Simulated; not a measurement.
Consider a (110) superlattice of 7 layers of CdO and 7 of HfC (both in the rock salt type), in-plane lattice that of HfC; the cell holds Cd7O7Hf7C7.

Computed with PBE (plane waves to 420 eV, PAW). No spin–orbit coupling. Its k-point mesh 11×8×2, Fermi–Dirac width 0.05 eV.

Predict its period.

period: 23.77 Å
in-plane lattice vector: 3.289 Å
strain of bulk CdO held on this lattice, in plane and along the normal: -2.43 and -2.46 %, then +2.70 %
band offsets: not given, since the middle of a layer isn't like its bulk (the averaged potential bends, or planes rumple or pair)
